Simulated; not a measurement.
## TiC: response to strain

The reference is TiC in the rock salt structure (space group Fm-3m, No. 225; a = 4.3327 Å; relaxed with 0.1 eV smearing). Axes: x, y, z lie along the cube axes.

Strains are applied to the cell and any free atomic positions relax; under biaxial strain the out-of-plane vector relaxes too; under stress the whole cell relaxes.

Method: PBE, PAW, cutoff 420 eV, scalar-relativistic without spin-orbit coupling, earlier PAW set.

Notes on the quantities. energy relative to the base: free energy F; pressure: mean of the normal stresses, compression positive.

```tsv
change	energy relative to the base	volume per atom	pressure	space group
base	0 meV/atom	10.17 Å³	0.0 GPa	Fm-3m (No. 225)
biaxial strain −1.24 %, plane normal [001], relaxed out of plane	+5.8 meV/atom	9.98 Å³	5.1 GPa	I4/mmm (No. 139)
biaxial strain −0.84 %, plane normal [001], relaxed out of plane	+2.6 meV/atom	10.04 Å³	3.4 GPa	I4/mmm (No. 139)
biaxial strain −2.13 %, plane normal [111], relaxed out of plane	[?]	[?]	[?]	R-3m (No. 166)
isotropic strain −2.38 %	+44 meV/atom	9.46 Å³	20.9 GPa	Fm-3m (No. 225)
isotropic strain +5.97 %	+0.213 eV/atom	12.10 Å³	-30.5 GPa	Fm-3m (No. 225)
uniaxial strain ε_yy = −3.76 %	+26 meV/atom	9.78 Å³	11.1 GPa	I4/mmm (No. 139)
uniaxial strain ε_zz = +4.70 %	+30 meV/atom	10.64 Å³	-9.6 GPa	I4/mmm (No. 139)
tensor shear ε_xz = −1.91 %	+7.8 meV/atom	10.16 Å³	0.1 GPa	Immm (No. 71)
uniaxial stress, 3 GPa tension along x	+0.7 meV/atom	10.21 Å³	–	I4/mmm (No. 139)
```

Task: Some entries are withheld; estimate them.

Result: 
- biaxial strain −2.13 %, plane normal [111], relaxed out of plane, energy relative to the base: +16 meV/atom
- biaxial strain −2.13 %, plane normal [111], relaxed out of plane, volume per atom: 9.86 Å³
- biaxial strain −2.13 %, plane normal [111], relaxed out of plane, pressure: 8.2 GPa

Beyond what the load breaks, stability against distortions was not tested. The final runs are not spin-polarised.
